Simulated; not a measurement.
```xyz
48
Lattice="4.0777 0.0000 0.0000 0.0000 8.1553 0.0000 0.0000 0.0000 34.3754" Properties=species:S:1:pos:R:3 pbc="T T T"
Al     0.0000     0.0000    34.4440
Ge     0.0000     4.0777     0.0242
Ge     2.0388     0.0000     1.4177
Ge     2.0388     4.0777     1.4754
Ge     2.0388     1.9989     2.8783
Ge     2.0388     6.1564     2.8783
Ge     0.0000     2.0599     4.3201
Ge     0.0000     6.0954     4.3201
Ge     0.0000     0.0000     5.7357
Ge     0.0000     4.0777     5.7752
Ge     2.0388     0.0000     7.1791
Ge     2.0388     4.0777     7.2128
Ge     2.0388     2.0272     8.6332
Ge     2.0388     6.1281     8.6332
Ge     0.0000     2.0260    10.0720
Ge     0.0000     6.1293    10.0720
Ge     0.0000     0.0000    11.5328
Ge     0.0000     4.0777    11.4875
Ge     2.0388     0.0000    12.9774
Ge     2.0388     4.0777    12.9156
Ge     2.0388     2.0735    14.3855
Ge     2.0388     6.0818    14.3855
Ge     0.0000     1.9790    15.8227
Ge     0.0000     6.1763    15.8227
Al     0.0000     0.0000    17.3134
Ge     0.0000     4.0777    17.1356
As     2.0388     0.0000    18.7340
As     2.0388     4.0777    18.6742
Al     2.0388     2.0300    20.1242
Al     2.0388     6.1253    20.1242
As     0.0000     2.0596    21.5478
As     0.0000     6.0957    21.5478
Al     0.0000     0.0000    22.9513
Al     0.0000     4.0777    22.9903
As     2.0388     0.0000    24.3781
As     2.0388     4.0777    24.4121
Al     2.0388     2.0279    25.8171
Al     2.0388     6.1274    25.8171
As     0.0000     2.0257    27.2415
As     0.0000     6.1296    27.2415
Al     0.0000     0.0000    28.6852
Al     0.0000     4.0777    28.6419
As     2.0388     0.0000    30.1204
As     2.0388     4.0777    30.0582
Al     2.0388     2.0708    31.5104
Al     2.0388     6.0845    31.5104
As     0.0000     2.0354    32.9336
As     0.0000     6.1199    32.9336
```

The numbers are results of PBE (plane waves to 420 eV, PAW), not measurements. Spin–orbit coupling is left out; PBE gaps are too small against experiment. Its k-point mesh 8×4×1, Fermi–Dirac width 0.01 eV.

**Question.** This cell holds two materials in layers. Name them, and give its gap.

**Answer.** A (001) superlattice of 6 double layers of Ge and 6 of AlAs (Ge in the diamond type, AlAs in the zinc blende type), in-plane lattice that of Ge; at each interface one plane holds the two cations half and half, in a 1x2 pattern; the cell holds Al12Ge24As12.
- strain of bulk AlAs held on this lattice, in plane and along the normal = +0.66 %, then -0.64 %
- PBE gap of the superlattice over the mesh and listed points off it = under 0.05 eV, a closing that PBE's small gaps can cause
- slope of the mean potential energy in Ge = +0.3 MV/cm × e
- slope of the mean potential energy in AlAs = -0.5 MV/cm × e
